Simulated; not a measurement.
## Carrier doping in OsSb2

Base system: OsSb₂ (space group Pnnm, No. 58; a = 5.955 Å, b = 6.688 Å, c = 3.205 Å).

Carriers are added at fixed cell with a uniform background; the Fermi–Dirac width is that of 300 K.

Calculations: PBEsol, no spin-orbit coupling.

Notes on the quantities. Fermi level from band edge: Fermi level relative to the doped band's edge (positive inside the band; to 0.05 eV).

```csv
case,Fermi level from band edge,gap between the host's bands
undoped,–,0.33 eV
electrons 5.0×10^21 cm⁻³,+0.55 eV,0.46 eV
electrons 7.0×10^21 cm⁻³,+0.65 eV,0.50 eV
electrons 1.0×10^22 cm⁻³,+0.80 eV,0.57 eV
holes 5.0×10^21 cm⁻³,+0.40 eV,0.27 eV
holes 7.0×10^21 cm⁻³,+0.45 eV,0.24 eV
holes 1.0×10^22 cm⁻³,+0.55 eV,0.21 eV
```

Carriers are added with a uniform compensating background; total energy and stress of such cells depend on the potential's zero and are not compared; many-body gap narrowing is missing at this level. With Os and Sb present, leaving out spin-orbit coupling can change the band edges. No phonon test of stability was made.
